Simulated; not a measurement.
Consider ZnF2 in the rutile structure (space group P4_2/mnm, No. 136).

```xyz
6
Lattice="4.7173 0.0000 0.0000 0.0000 4.7173 0.0000 0.0000 0.0000 3.1285" Properties=species:S:1:pos:R:3 pbc="T T T"
Zn     0.0000     0.0000     0.0000
Zn     2.3587     2.3587     1.5643
F      1.4333     1.4333     0.0000
F      3.7919     0.9254     1.5643
F      0.9254     3.7919     1.5643
F      3.2841     3.2841     0.0000
```

Cartesian axes are those of the cell as printed.

Level of theory: PBEsol, no spin-orbit coupling.

Now apply this change: the cell is compressed by 1.20 % along z with no lateral relaxation; the atoms relax in the strained cell.

Question: Predict the stress tensor and what it implies for the stiffness.

Answer: Stress of the strained cell less that of the base (GPa, compression positive):
```
   1.16    0.00    0.00
   0.00    1.16    0.00
   0.00    0.00    2.44
```

Then −Δσ_ii/ε with ε = -0.0120 gives relaxed-ion elastic constants: C33 ≈ 204 GPa, C13 ≈ 97 GPa and C23 ≈ 97 GPa.

Stability against distortions was not tested.
